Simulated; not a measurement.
An input for Pb-slab alone, frozen as in the stack:

Input:
```yaml
crystal:
  lattice:
    - [3.617733969, 0.0, 0.0]
    - [-1.808866984, 3.133049521, 0.0]
    - [0.0, 0.0, 32.391]
  atoms:
    - { symbol: Pb, position: [0.333333333, 0.666666667, 0.463849665] }
    - { symbol: Pb, position: [0.666666667, 0.333333333, 0.551121421] }
    - { symbol: Pb, position: [0.0, 0.0, 0.640856151] }
    - { symbol: Pb, position: [0.333333333, 0.666666667, 0.725932576] }
  symmetry: { detect: true }
basis:
  ecutwfc: 420
  ecutrho_ratio: 4
  xc_grid: 2
kpoints:
  mp_grid: { grid: [15, 15, 1] }
hamiltonian:
  xc: pbe
  dispersion: none
  pseudopotentials: { kind: paw }
scf:
  n_extra_bands: 16
  occupations: { method: fermi_dirac, width: 0.05 }
output:
  forces: true
  eigenvalues: true
efield:
  axis: 3
  dipole_correction: true
```

Computed with PBE (plane waves to 420 eV, PAW). No spin–orbit coupling. Its k-point mesh 15×15×1, Fermi–Dirac width 0.05 eV. A dipole correction is on.

Q: Write the closing report of this run, without the band table and long remarks, to eight decimals at most.

A: 
```
SCF converged after 7 iterations
Free energy (F): -47625.286526 eV
Harris-Foulkes:  -47625.286526 eV  (|F-HF|=5.51e-9)
Internal energy: -47625.269117 eV  (E = F + TS)
E sigma→0 (E₀):  -47625.277822 eV
Entropy (-TS):   -0.017409 eV (-4.352 meV/atom)
Fermi energy:    1.035870 eV
Dipole field:    D = -0.000432 V/Å  (p = -0.000877 e·Å, saw-weighted, corrected)
Work function:   Φ+ = 3.8664 eV   Φ− = 3.8524 eV
Levels:          The Fermi level and band energies are counted from a zero that moves with the ramp; work functions are not
--- Per-component energies (eV) ---
  E_band       = -696.931431
  E_kinetic    = 1151.038855
  E_local      = -62676.620765  (includes V_loc(G=0)·N_el)
  E_nonlocal   = 1397.961086
  E_hartree    = 30647.638884
  E_xc         = -880.615774
  E_vxc        = -526.502339  (∫ρ·V_xc dr)
  E_paw        = -41621.703921  (= ΣΔE_a)
  E_vpaw       = -1338.099517  (= ΣTr[D̂ρ^β])
  E_aug_tail   = 0.000198  (compensation charges beyond the density's cutoff)
  E_efield     = 0.000000  (sawtooth field / dipole correction)
  E_vefield    = 0.000431  (∫n·V_field dr)
  E_ewald      = 24357.032320
  E_smearing   = -0.017409  (= −TS)
  E_closure    = 0.000000  (closes the sum)
  Σ components = -47625.286526   (vs F -47625.286526, Δ=0.00e0)
--- Forces (eV/Å), atoms counted from 1 ---
  atom   1  Pb     0.00000000     0.00000000     0.10612304
  atom   2  Pb    0.00000000    0.00000000    -0.11667033
  atom   3  Pb     0.00000000     0.00000000     0.01218187
  atom   4  Pb    0.00000000    0.00000000    -0.00163751
  max |Σ_I F_I| component: 2.92e-6 eV/Å
```

Cost: about 30 core-seconds (a rough figure).
